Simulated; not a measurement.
# GeSiC2 (model structure, from the AlGaN2 type, P-4m2, No. 115)

Computed with PBE0 form with 20 % exact exchange (PAW).

Settings: plane-wave cutoff 460 eV, 8×8×6 k mesh (along the axes of the cell as run), Fermi–Dirac smearing 0.01 eV, scalar-relativistic PAW data made under PBE.

Cell (relaxed with PBEsol):

```cif
data_C2GeSi
_chemical_formula_sum 'Ge1 Si1 C2'
_space_group_name_H-M_alt 'P 1'
_space_group_IT_number 1
_cell_length_a 3.15581
_cell_length_b 3.15581
_cell_length_c 4.45313
_cell_angle_alpha 90.000
_cell_angle_beta 90.000
_cell_angle_gamma 90.000
loop_
_space_group_symop_operation_xyz
  'x, y, z'
loop_
_atom_site_label
_atom_site_type_symbol
_atom_site_fract_x
_atom_site_fract_y
_atom_site_fract_z
_atom_site_occupancy
Ge1 Ge 0.50000 0.50000 0.50000 1
Si1 Si 0.00000 0.00000 0.00000 1
C1 C 0.50000 0.00000 0.76364 1
C2 C 0.00000 0.50000 0.23636 1
```

```yaml
band_gap: 2.70 eV (on the SCF k mesh) (indirect)
smallest_direct_gap_on_the_k_points_sampled: 3.03 eV
```

Note: the cell keeps the symmetry of its start, so it can be a saddle point.

Spin–orbit coupling is not included.

The computed numbers hold no vibrational or temperature effects.

It cost around 4 core-minutes (rough) of CPU time.

A model structure was made by putting elements into a prototype or built by hand; it is no filed structure, need not be a known phase, and can be a saddle point held by its symmetry.
